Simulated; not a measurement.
A 16-atom cell of (Zn,Be)Se started in the zinc blende structure, site fractions Zn 0.750, Be 0.250, short-range order -0.11 among the nearest mixed sites of the first mixed sublattice (0 is random, a negative value favours unlike neighbours), space group Amm2 at the end, an ordered arrangement that its symmetry holds. The mixed sublattice has 8 sites.

The mixing enthalpy is taken against the end members in the zinc blende type, relaxed in the same cell and mesh.

Values marked by level come from PBE (plane waves to 420 eV, PAW); HSE06 (plane waves to 420 eV, PAW). Geometries and values that name no level are of the first. Scalar-relativistic, without spin–orbit coupling; PBE gaps are too small against experiment. Its k-point mesh 4×4×4, Fermi–Dirac width 0.01 eV. HSE06 ran on meshes of its own (3×3×3); its edges and gaps are taken over the mesh and over extra points off it, mostly where PBE has its edges.

```csv
cell,energy at zero smearing (eV)
ZnSe,-70316.291
BeSe,-44507.498
BeZn3Se4,-63863.626
```

Question: Work out the mixing enthalpy per mixed site and the interaction parameter Ω of a regular solution.

Answer: With x = 2/8 of the second end member, ΔH = [-63863.626 − 6/8 × (-70316.291) − 2/8 × (-44507.498)] / 8 = 58.3 meV against the separate end members. Ω = ΔH / x(1 − x) = 311 meV.
